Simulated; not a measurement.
## Na2S: stress against strain

Na2S (antifluorite, Fm-3m, 23.611 Å³/atom at rest, cube axes along x, y and z) under a strain ε along a cube axis (axis z), the other axes held. PBE in a plane-wave DFT program (PAW, default set), 420 eV, 9×9×9 Γ-centred mesh, Fermi-Dirac smearing 0.05 eV; ions are relaxed within the symmetry of each cell. Stress is positive for a compressed cell.

Here s stands for strain and y for stress zz.

| strain (%) | stress zz (GPa) |
|---|---|
| -1.50 | 0.82 |
| -1.00 | 0.55 |
| -0.50 | 0.27 |
| 0.00 | 0.00 |
| 0.50 | -0.26 |
| 1.00 | -0.53 |
| 1.50 | -0.79 |
| 3.00 | ? |

### Question
Fit y against s with a straight line, and predict the withheld value at s = 3.00.

### Answer
Means: s 0, y 0.009. About the means, the sum of products is -3.7600 and the sum of squares of s is 7.0000; the slope is their ratio. Least squares gives y = 0.009 - 0.5371·s. Residuals (row less fit): 0.005, 0.004, -0.008, -0.009, 0.000, -0.002, 0.007; standard error 0.007 (degrees of freedom: 5). The slope gives the elastic constant C11 = 54 ± 0.3 GPa. At the withheld row, y = 0.009 - 0.5371 × 3.0 = -1.602 GPa. The calculation gives -1.55 GPa, 0.052 GPa above the prediction (2.2 % of the range of y, the withheld value included). The row lies outside the fitted rows, so this is an extrapolation. From the scatter of the fitted rows alone, a prediction at this place has a standard error of 0.011 GPa, so the miss is 4.7 times that.

One order more, fitted to all 13 runs of the series, follows each within 0.01, so the miss is the next term of a smooth law. Rows are the converged runs of the series near zero and its far end; series whose fitted rows scatter by over a few per cent of the range, as at a crossing or softening among them, aren't shown in this form. Most that stay on the fit to the last digits aren't either.
